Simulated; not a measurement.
Starting geometry of a relaxation of a model of amorphous Si₂₄O₄₉Na₂, as a machine-learned potential (CHGNet) left it. It is a model cell: composition and starting density were chosen by hand, and all elements were melted together.

```
Na2O49Si24
1.0
   10.41437     0.00000     0.00000
    0.00000    10.41437     0.00000
    0.00000     0.00000    10.41437
Si O Na
24 49 2
Direct
  0.18348   0.61075   0.78967
  0.72714   0.79849   0.92522
  0.89187   0.17079   0.78286
  0.54948   0.68540   0.38668
  0.38273   0.02959   0.74834
  0.13975   0.04975   0.92793
  0.61134   0.43777   0.50799
  0.11425   0.26733   0.39607
  0.93632   0.74250   0.24155
  0.63250   0.08397   0.92620
  0.92083   0.05025   0.51158
  0.08750   0.81398   0.45893
  0.42649   0.50046   0.90515
  0.52275   0.31680   0.10043
  0.02130   0.78952   0.97438
  0.66227   0.60207   0.74335
  0.38974   0.23610   0.53767
  0.27312   0.19374   0.15824
  0.71870   0.91272   0.33983
  0.50661   0.11948   0.29845
  0.91797   0.47002   0.71402
  0.98433   0.54249   0.44008
  0.33647   0.78840   0.58306
  0.56685   0.61059   0.10559
  0.66889   0.75483   0.78520
  0.58866   0.17622   0.04254
  0.21220   0.15003   0.02268
  0.56998   0.52981   0.38071
  0.01369   0.16319   0.45324
  0.59796   0.99151   0.27334
  0.41181   0.90188   0.66074
  0.01795   0.11621   0.85789
  0.53016   0.54498   0.79915
  0.12964   0.71676   0.89064
  0.90397   0.60965   0.32139
  0.79884   0.53839   0.79083
  0.75844   0.14659   0.86025
  0.15078   0.22004   0.25173
  0.25042   0.00016   0.82794
  0.68274   0.68928   0.03166
  0.64539   0.57087   0.59280
  0.08491   0.92826   0.01125
  0.05841   0.53096   0.74367
  0.06430   0.41698   0.38782
  0.55991   0.25747   0.25341
  0.79812   0.01979   0.41949
  0.89888   0.49320   0.55979
  0.36018   0.32376   0.15028
  0.42573   0.71108   0.47955
  0.07410   0.66083   0.49471
  0.98744   0.70323   0.10041
  0.46395   0.37424   0.54589
  0.24954   0.27586   0.47550
  0.81300   0.84120   0.23518
  0.37309   0.08067   0.21401
  0.47247   0.35978   0.94956
  0.66766   0.93594   0.97713
  0.23127   0.86089   0.49237
  0.65705   0.79419   0.42460
  0.99245   0.91193   0.53455
  0.50858   0.05432   0.83571
  0.05536   0.82318   0.30622
  0.71149   0.32764   0.49715
  0.87118   0.09396   0.65021
  0.35968   0.16370   0.67143
  0.60104   0.46010   0.13024
  0.88201   0.81122   0.90474
  0.91885   0.32128   0.75713
  0.27965   0.50564   0.85353
  0.26694   0.68724   0.68008
  0.43502   0.61301   0.01858
  0.46293   0.12858   0.44858
  0.52295   0.70413   0.22885
  0.36182   0.45273   0.33672
  0.46496   0.89379   0.10702
```

These are PBE, scalar-relativistic without spin-orbit coupling (plane waves to 420 eV, PAW) values and carry that method's errors. Sampling: the zone centre alone; Fermi-Dirac width 0.02 eV; no spin polarisation. The cell may change its shape at fixed volume.

Bonds are counted up to Si-Si 2.60 Å, Si-O 1.94 Å, Si-Na 3.05 Å, O-O 1.58 Å, O-Na 2.78 Å, Na-Na 3.65 Å. Two cations that share two anions don't count as bonded, nor two that share one unless they lie closer than Si-Si 2.38 Å, Si-Na 2.96 Å, Na-Na 3.55 Å.

Problem. What does the relaxation do?

Solution. The energy falls by 23 meV/atom in 19 steps, and the largest force component goes from 1.17 to 0.014 eV/Å. Self-consistency was reached. Stress components of up to 0.4 GPa stay. Mean coordination at one set of cut-offs (metal atoms count anions alone where O, N, F or Cl are present): Si 4.04 to 4.04, O 2.14 to 2.16, Na 4.00 to 4.50. A later run seeded with moments lost them.

Problem. Which 12 atoms move most, and how (Å, apart from the cell's own change and a common shift)?

Solution. 
```
atom     dx     dy     dz
----  -----  -----  -----
O56   -0.62   0.11   0.41
O33    0.34  -0.42   0.53
O63   -0.09  -0.03   0.65
Na74  -0.42   0.27   0.42
O50    0.38  -0.15  -0.39
O61    0.25   0.26  -0.40
O41   -0.38   0.05   0.34
O38   -0.13  -0.46   0.15
O64    0.19  -0.39   0.21
O48   -0.14  -0.06   0.43
O68    0.09  -0.11  -0.41
O60   -0.11  -0.28  -0.27
```
